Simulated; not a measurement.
Consider the energy of the planar defects of cell A: its excess over the perfect crystal divided by two times its cross-section, so a mean of the two. Reaction: 12 TiN (rock salt) → cell A.

Cell A: a periodic cell of TiN (rock salt, Fm-3m) with two planar defects parallel to (111), composition Ti12N12, 15.6 Å² in cross-section and 15.0 Å long, its in-plane vectors held at the host's; metallic (partly filled levels) with PBE; spin state with PBE: run without spin, k-point mesh 10×6×2.
```
CELL_PARAMETERS angstrom
      3.00299     0.00000     0.00000
      0.00000     5.20133     0.00000
      0.00000     0.00000    14.97376
ATOMIC_POSITIONS crystal
  Ti 0.00000 0.98800 0.03509
  Ti 0.00000 0.65489 0.35882
  N  0.50000 0.15486 0.11475
  N  0.50000 0.82150 0.44696
  Ti 0.50000 0.82145 0.19696
  Ti 0.50000 0.15489 0.35882
  N  0.00000 0.65486 0.11475
  N  0.00000 0.98804 0.27916
  Ti 0.50000 0.48800 0.03509
  N  0.00000 0.32150 0.44696
  Ti 0.00000 0.32145 0.19696
  N  0.50000 0.48804 0.27916
  Ti 0.50000 0.15486 0.53509
  Ti 0.50000 0.48796 0.85882
  N  0.00000 0.98800 0.61475
  N  0.00000 0.32136 0.94696
  Ti 0.00000 0.32140 0.69696
  Ti 0.00000 0.98796 0.85882
  N  0.50000 0.48800 0.61475
  N  0.50000 0.15482 0.77916
  Ti 0.00000 0.65486 0.53509
  N  0.50000 0.82136 0.94696
  Ti 0.50000 0.82140 0.69696
  N  0.00000 0.65482 0.77916
```

Reference: TiN (rock salt, Fm-3m), 4 atoms in the cell, the relaxed perfect crystal repeated, atoms not moved again; metallic (partly filled levels) with PBE; spin state with PBE: run without spin, k-point mesh 10×6×12 on the run's own vectors.

Plane-wave PAW calculations with the program, its PAW set soft_1, cutoff 420 eV, 500 eV for r2SCAN. The structures are at rest with PBE, within the held lattices; other levels are single points on them. Neutral cells; Fermi-Dirac smearing of at most 0.05 eV in the solids, energies taken to zero width. The lattices are those relaxed with PBE, so at other levels the solids can be strained, which adds to the spread. Larger cells are relaxed from a start prepared with the learned potential CHGNet till forces fall under 0.03 eV/Å, which some starts already meet. A dispersion term (D3(BJ), or D4 for r2SCAN) was computed beside these levels and is taken off wherever the name lacks it. Space groups of crystals are read within 0.01 Å. Nuclei at rest; no vibrational terms. No structure search was made; lower ones may exist. Values are for these cell sizes. The meshes may leave some tens of mJ/m² unsettled. Cell A has symmetry P6₃/mmc within 0.02 Å and got no random move, so less symmetric positions, which may lie lower, weren't tried. Values are rounded to 10 mJ/m².

Problem. Estimate the value that r2SCAN returns for this input.

Solution. 740 mJ/m², for 12 TiN (rock salt) → cell A.

Problem. List the value at the remaining levels and say how far they part.

Solution. 
| Method | value (mJ/m²) | less r2SCAN |
|---|---|---|
| PBE | 690 | -50 |

The levels shown span only 50 mJ/m², too little to tell them apart.
